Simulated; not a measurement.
**What pressure 5 GPa does to Bi2Te2Se**

Take Bi$_{2}$Te$_{2}$Se (space group R-3m, No. 166; a = 4.304 Å, c = 30.843 Å (hexagonal axes); a cell from a computed database, its experimental status unchecked) as the base.

Perturbation: a hydrostatic pressure of 5 GPa.

Level of theory: r2SCAN+rVV10 (plane waves to 500 eV, PAW, no spin-orbit coupling). k-mesh 9×9×9 (Γ-centred); smearing 0.05 eV (Fermi–Dirac).

```json
[
 {"quantity": "volume per atom", "base": "32.98 Å³", "changed": "29.56 Å³", "shift": "-3.42 Å³"},
 {"quantity": "density", "base": "7.57 g/cm³", "changed": "8.45 g/cm³", "shift": "+0.88 g/cm³"},
 {"quantity": "c/a ratio", "base": "7.167", "changed": "6.943", "shift": "-0.2232"},
 {"quantity": "shortest interatomic distance", "base": "3.042 Å", "changed": "2.997 Å", "shift": "-0.0458 Å"},
 {"quantity": "band gap", "base": "0.51 eV", "changed": "0.19 eV", "shift": "-0.32 eV"},
 {"quantity": "gap character", "base": "direct at Γ", "changed": "direct at Γ", "shift": "–"},
 {"quantity": "width of the top valence band", "base": "1.38 eV", "changed": "2.04 eV", "shift": "+0.66 eV"},
 {"quantity": "electron mass", "base": "0.20 mₑ along c, 0.086 mₑ across (at Γ)", "changed": "0.057 mₑ along c, 0.080 mₑ across (at Γ)", "shift": "–"},
 {"quantity": "hole mass", "base": "0.19 mₑ along c, 0.17 mₑ across (at Γ)", "changed": "0.057 mₑ along c, 0.044 mₑ across (at Γ)", "shift": "–"},
 {"quantity": "valence-band top at Γ (three highest levels, from the VBM)", "base": "0.00, -0.91, -0.91 eV", "changed": "0.00, -1.29, -1.29 eV", "shift": "–"}
]
```

With Bi and Te present, leaving out spin-orbit coupling can change the band edges. Load acts through the strain it causes; cell and atoms are relaxed under it. Masses are band curvatures over ±0.01 Å⁻¹ around the edge. Whether these cells are dynamically stable was not tested. Competing high-pressure phases were not computed. The zero or small gap of Bi2Te2Se under pressure 5 GPa can change with the level of theory.

The program is a quantum-chemistry and plane-wave code.
